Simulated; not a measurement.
# Report: zincblende BAs (F-43m), biaxial stress in the (111) plane

Cell and atoms are relaxed with PBEsol to each stress (compression positive); bands and masses by PBE with spin-orbit coupling, rigid bands (plane waves, PAW). Strains are changes of length against the unloaded cell.

```
CELL_PARAMETERS angstrom
      0.00000     2.38394     2.38394
      2.38394     0.00000     2.38394
      2.38394     2.38394     0.00000
ATOMIC_POSITIONS crystal
  B  0.00000 0.00000 0.00000
  As 0.25000 0.25000 0.25000
```

| stress (GPa) | strain [111] (%) | strain [1−10] (%) | gap (eV) | mean mₑ* |
|---|---|---|---|---|
| -12.80 | -0.90 | 4.17 | 0.966 | 0.35 |
| -6.40 | -0.43 | 1.87 | 1.055 | 0.32 |
| -3.20 | -0.21 | 0.90 | 1.091 | 0.31 |
| 0 | 0 | 0 | 1.116 | 0.31 |
| 3.20 | 0.20 | -0.83 | 1.066 | 0.31 |
| 6.40 | 0.40 | -1.61 | 1.005 | 0.31 |
| 9.60 | 0.58 | -2.33 | 0.934 | 0.32 |

[111] is the normal of the loaded plane; [11−2] strains as [1−10]. Masses are conductivity masses at 300 K in electron masses, harmonic means over x, y and z.

Problem. From the two loads next to zero, find the biaxial modulus and the ratio of out-of-plane to in-plane strain.

Solution. Between -3.20 and 3.20 GPa the strain along [1−10] changes by -1.73 % and that along [111] by 0.41 %. The modulus is 6.40/0.0173 = 370 GPa and the ratio of the strains is negative, 0.24 in size (PBEsol, atoms relaxed).

Problem. Is the response still linear at the largest tension?

Solution. The modulus predicts 3.46 % at -12.80 GPa; the table has 4.17 %, so the crystal is softer there.

Problem. How fast does the gap move on either side of zero load?

Solution. Under tension, (1.055 − 1.116) eV over -6.40 GPa = 10 meV/GPa, or about -3.3 eV per unit strain; under compression, (1.066 − 1.116) eV over 3.20 GPa = -16 meV/GPa, or about 6.0 eV per unit strain. Gaps are resolved to about 0.01 eV, which allows 5 meV/GPa, so the two slopes differ, even in sign: the gap has a turning point near zero load.

Masses are those of dilute carriers in rigid bands with one relaxation time, without polarons. Third decimals of gaps are kept for the arithmetic. Every relaxation keeps the zincblende phase (space group R3m under this load), so a transition, a distortion that breaks the symmetry or fracture can't show.
